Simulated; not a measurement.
**K: point defects**

The parent structure is a 12-atom supercell of K in the bcc (W type) structure (space group Im-3m, No. 229; a = 5.2123 Å) at its relaxed geometry.

One neutral defect a cell, atoms relaxed at fixed cell.

Computed with PBEsol, PAW, 420 eV (no spin-orbit coupling).

| case | largest displacement of a host atom from its site in the perfect cell | pressure |
|---|---|---|
| perfect supercell | – | 0.0 GPa |
| H interstitial (started 2.63 Å from the nearest host atom) | 0.52 Å | 0.0 GPa |
| Rb on a K site | 0.06 Å | 0.1 GPa |
| Cs on a K site, symmetric start | 0.11 Å | 0.2 GPa |
| Li interstitial (started 2.75 Å from the nearest host atom) | 0.83 Å | 0.2 GPa |
| Li interstitial (started 2.63 Å from the nearest host atom), not shaken | 1.57 Å | 0.2 GPa |

The cell is small, so the values are those of an ordered compound at a high defect concentration; dilute-limit values will differ. The Cs defect, with its symmetric start, kept the site's symmetry and may sit on a saddle. The Li interstitial that was not shaken had no symmetry to keep; the others started slightly shaken. The final runs are not spin-polarised.
